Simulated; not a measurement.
A computed series for RuSi: pressure series

The reference is RuSi in the CsCl type structure (space group Pm-3m, No. 221; a = 2.9100 Å; a cell from a computed database, its experimental status unchecked).

Cell and atoms are relaxed at each pressure.

The values are results of plane-wave PAW DFT at the PBEsol level (unnamed code 420 eV), no spin-orbit coupling, not measurements.

Notes on the quantities. enthalpy: H = E + PV relative to the base's energy.

```csv
change,shortest interatomic distance,density,enthalpy
base,2.520 Å,8.70 g/cm³,–
pressure −2 GPa,2.526 Å,8.64 g/cm³,-0.15 eV/atom
pressure −1 GPa,2.523 Å,8.67 g/cm³,-0.08 eV/atom
pressure 0.3 GPa,2.519 Å,8.71 g/cm³,+0.02 eV/atom
pressure 0.7 GPa,2.518 Å,8.73 g/cm³,+0.05 eV/atom
pressure 1.5 GPa,2.516 Å,8.75 g/cm³,+0.12 eV/atom
pressure 3 GPa,2.511 Å,8.80 g/cm³,+0.23 eV/atom
pressure 5 GPa,2.505 Å,8.86 g/cm³,+0.38 eV/atom
pressure 7.5 GPa,2.499 Å,8.93 g/cm³,+0.57 eV/atom
pressure 10 GPa,2.492 Å,9.00 g/cm³,+0.76 eV/atom
```

Load acts through the strain it causes; cell and atoms are relaxed under it. No phonon test of stability was made. No other phases were tried under pressure. All final runs are without spin polarisation.
